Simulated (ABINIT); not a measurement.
Short convergence ladders for GaAs (R3m, 2 atoms in the cell)

```yaml
crystal:
  lattice:
    - [0.00000, 2.83913, 2.83913]
    - [2.83913, 0.00000, 2.83913]
    - [2.83913, 2.83913, 0.00000]
  atoms:
    - { symbol: Ga, position: [0.00508, 0.00508, 0.00508] }
    - { symbol: As, position: [0.25000, 0.25000, 0.25000] }
```

Base method: PBEsol, norm-conserving pseudopotentials (PseudoDojo nc-sr-04 PBEsol standard) (plane waves; ABINIT 10.0.3).

Base settings: pseudos = [Ga.upf, As.upf]; ecut = 42 Ha; ixc = -116133; occopt = 3; tsmear = 0.02 eV; ngkpt = 3 3 3; nshiftk = 1; shiftk = 0 0 0; potentials = PseudoDojo nc-sr-04 PBEsol standard; nband = 19.

The count of work is k-points × plane waves × bands × iterations; it is no time. 

**The k-point mesh**

Only quantities that move along the ladder and can be compared are tabulated.

```csv
ngkpt,free energy less the last step's (meV/atom),pressure (GPa),largest difference of a force vector from the last step's (eV/Å),gap on the mesh (eV),count of work / last
2 2 2,1234.39,5.27,0.049,0.167,0.012
3 3 3,299.75,0.61,0.023,0.222,0.034
4 4 4,92.79,-0.31,0.010,0.242,0.068
5 5 5,33.25,-0.53,0.005,0.251,0.10
6 6 6,13.25,-0.57,0.003,0.255,0.17
7 7 7,5.71,-0.57,0.002,0.257,0.23
8 8 8,2.58,-0.56,0.001,0.258,0.34
10 10 10,0.51,-0.54,0.000,0.259,0.61
12 12 12,0.00,-0.53,0.000,0.259,1.0
```

Coarsest ngkpt that holds the pressure within 0.5 GPa of the last step, with all finer ones: 4 4 4, at 0.068 of the last step's count of work; the step before is off by 1.1 GPa.

Coarsest ngkpt that holds the free energy within 5 meV/atom of the last step, with all finer ones: 8 8 8, at 0.34 of the last step's count of work; the step before is off by 5.7 meV/atom.

**Shifted k-point meshes**

In this ladder: shiftk = 0.5 0.5 0.5.

Only quantities that move along the ladder and can be compared are tabulated.

```csv
ngkpt,free energy less the last step's (meV/atom),pressure (GPa),largest difference of a force vector from the last step's (eV/Å),count of work / last
2 2 2,75.69,-0.25,0.615,0.014
3 3 3,9.27,-0.56,0.110,0.041
4 4 4,2.04,-0.56,0.013,0.068
6 6 6,0.38,-0.53,0.009,0.19
8 8 8,0.12,-0.52,0.004,0.41
9 9 9,0.06,-0.52,0.002,0.58
11 11 11,0.00,-0.52,0.000,1.0
```

Coarsest ngkpt that holds the pressure within 0.2 GPa of the last step, with all finer ones: 3 3 3, at 0.041 of the last step's count of work; the step before is off by 0.27 GPa.

Coarsest ngkpt that holds the free energy within 5 meV/atom of the last step, with all finer ones: 4 4 4, at 0.068 of the last step's count of work; the step before is off by 9.3 meV/atom.

**The width of Fermi-Dirac smearing**

The mesh stays at the base's, so the ladder's end is converged at best in this setting alone.

Narrow widths need finer meshes than wide ones, so the last steps can hold mesh noise.

Only quantities that move along the ladder and can be compared are tabulated; pressure and forces are left out, as mesh noise rules them at narrow widths.

```tsv
tsmear	free energy less the last step's (meV/atom)
1 eV	-598.09
0.5 eV	-109.55
0.2 eV	-8.75
0.1 eV	0.00
```

Widest tsmear that holds the free energy within 5 meV/atom: not settled: the last two steps still differ by 8.7 meV/atom, over half the tolerance, so the ladder does not show it.

On the base run: the starting cell has typed, rounded lattice constants, without a prior relaxation at this level. Its lattice was rescaled by up to half a per cent. One atom was moved a little off its site on purpose.
